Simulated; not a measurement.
# How a calculation on the (001) slab of NbN (cut from a parent of space group no. 225; 8 atoms in the cell) responds to its settings

```xyz
8
Lattice="3.1484 0.0000 0.0000 -3.1484 3.1484 0.0000 0.0000 0.0000 22.6787" Properties=species:S:1:pos:R:3 pbc="T T T"
N      0.0312     0.0048    10.2537
N      1.5740     1.6165     8.0310
N      0.0850    -0.1229    14.6781
N      1.5554     1.5894    12.3908
Nb     1.4893     1.5850    10.2274
Nb    -0.0571    -0.0355     7.9796
Nb     1.5486     1.6120    14.6854
Nb     0.0703     0.0474    12.4686
```

Base run A: revPBE, PAW files made with PBE, self-consistent single point.

Its settings: basis.ecutwfc = 30.9 Ry; kpoints.mp_grid.grid = 7 5 1; hamiltonian.xc = revpbe; hamiltonian.pseudopotentials = {kind: paw} (the program's default PAW files); scf.occupations.method = cold; scf.occupations.width = 0.0073 Ry; efield.axis = 3; efield.dipole_correction = true.

The starting cell comes from a database of computed structures (which also holds hypothetical and non-ambient phases and stackings), without a prior relaxation at this level. The slab is cut from that crystal, and its faces are unrelaxed. Its atoms were displaced at random. Spin polarisation is off. In the base run, forces exceed 1 eV/Å. Without a gap this mesh is coarse (it stands for a supercell whose shortest in-plane vector is 17 Å).

A dash stands where there is no value to compare (another energy zero or no entropy term, no result, no spin, no clean gap, or a mesh too coarse for one). 

Runs:
- B: hamiltonian.hubbard.sites: default → [{species: Nb, l: d, u_eff: 1.0}] eV; hamiltonian.hubbard.projectors: default → ortho-atomic [revPBE+U]
- C: hamiltonian.hubbard.sites: default → [{species: Nb, l: d, u_eff: 2.0}] eV; hamiltonian.hubbard.projectors: default → ortho-atomic [revPBE+U]
- D: hamiltonian.hubbard.sites: default → [{species: Nb, l: d, u_eff: 3.0}] eV; hamiltonian.hubbard.projectors: default → ortho-atomic [revPBE+U]
- E: hamiltonian.hubbard.sites: default → [{species: Nb, l: d, u_eff: 4.0}] eV; hamiltonian.hubbard.projectors: default → ortho-atomic [revPBE+U]
- F: hamiltonian.hubbard.sites: default → [{species: Nb, l: d, u_eff: 5.0}] eV; hamiltonian.hubbard.projectors: default → ortho-atomic [revPBE+U]
- G: hamiltonian.hubbard.sites: default → [{species: Nb, l: d, u_eff: 7.0}] eV; hamiltonian.hubbard.projectors: default → ortho-atomic [revPBE+U]
- H: hamiltonian.hubbard.sites: default → [{species: Nb, l: d, u_eff: 8.0}] eV; hamiltonian.hubbard.projectors: default → ortho-atomic [revPBE+U]

| run | largest force (eV/Å) | Hubbard energy (eV/atom) |
|---|---|---|
| A | 2.947 | – |
| B | 2.986 | 0.588 |
| C | 3.014 | 1.170 |
| D | 3.036 | 1.744 |
| E | 3.014 | 2.302 |
| F | 2.800 | 2.746 |
| G | 1.672 | 2.812 |
| H | 1.804 | 2.974 |

Run D against A: The largest force goes from 2.947 to 3.036 eV/Å.

Run G against A: The largest force goes from 2.947 to 1.672 eV/Å.

Run H against A: The largest force goes from 2.947 to 1.804 eV/Å.

Left out of this page: 1 run of the series stopped by limits of time or memory.

Keys are those of the program.
